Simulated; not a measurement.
Consider PbI$_{2}$ in the CdI2 type structure (space group P-3m1, No. 164).

```xyz
3
Lattice="4.5603 0.0000 0.0000 -2.2802 3.9494 0.0000 0.0000 0.0000 7.0557" Properties=species:S:1:pos:R:3 pbc="T T T"
Pb     0.0000     0.0000     0.0000
I      0.0000     2.6329     1.8813
I      2.2802     1.3165     5.1744
```

The values are results of r2SCAN+rVV10, spin-orbit coupling left out, earlier PAW set, not measurements.

Before the change:

```
Property                                          Value
-----------------------------  ------------------------
Hole mass                      0.61, 1.1, 1.1 mₑ (at A)
Width of the top valence band                   0.92 eV
```

Modification: the cell is scaled by 1.0082 in all directions, atoms relaxed at fixed cell.

Question: How does this affect the hole mass, width of the top valence band, energy relative to the base and valley order?

Answer: The hole mass (principal values) becomes 0.68, 1.6, 1.6 mₑ (at A) (base: 0.61, 1.1, 1.1 mₑ (at A)); the width of the top valence band falls by 0.12 eV, from 0.92 eV to 0.80 eV; the energy increases by 1.1 meV/atom; the valley order (the lowest conduction-band minima on the path, energy above the VBM, named in the base's zone) is A (0, 0, 1/2) 2.63 eV; M (1/2, 0, 0) 3.27 eV.

Spin-orbit coupling, missing from the scalar runs, can matter with I and Pb. The levels and masses belong to the bands next to the band gap. The base cell is fully relaxed; only the modified cell carries an imposed strain. Effective masses come from finite differences of ±0.01 Å⁻¹. Whether these cells are dynamically stable was not tested.
